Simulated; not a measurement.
**Hypothetical Fm-3m WSe2: thickness series**

Base system: WSe₂ (space group Fm-3m, No. 225; ferromagnetic; a hypothetical phase, not in the database extracts checked).

```yaml
crystal:
  lattice:
    - [0.00000, 3.13109, 3.13109]
    - [3.13109, 0.00000, 3.13109]
    - [3.13109, 3.13109, 0.00000]
  atoms:
    - { symbol: W, position: [0.00000, 0.00000, 0.00000] }
    - { symbol: Se, position: [0.25000, 0.25000, 0.25000] }
    - { symbol: Se, position: [0.75000, 0.75000, 0.75000] }
```

Cartesian axes are those of the cell as printed.

Free-standing slabs (3 atom(s) a layer) normal to [111] with 15 Å of vacuum; in-plane cell held at bulk.

All numbers come from r2SCAN (PAW; 500 eV plane waves; scalar-relativistic without spin-orbit coupling).

```csv
case,band gap,thickness between the outermost nuclei,largest site moment
base,zero,–,1.43 μB
1 layer,zero,1.88 Å,1.83 μB
2 layers,0.86 eV,5.59 Å,1.44 μB
3 layers,0.06 eV,9.23 Å,1.53 μB
5 layers,zero,16.49 Å,1.50 μB
```

Other magnetic orders, which the real material may have, were not ruled out. Spin-orbit coupling, missing from the scalar runs, can matter with W. Whether these cells are dynamically stable was not tested. Where the two band edges lie in opposite spin channels, the gap is a spin-flip gap. A zero or small gap of WSe2 can be the functional's error rather than a property of the material.
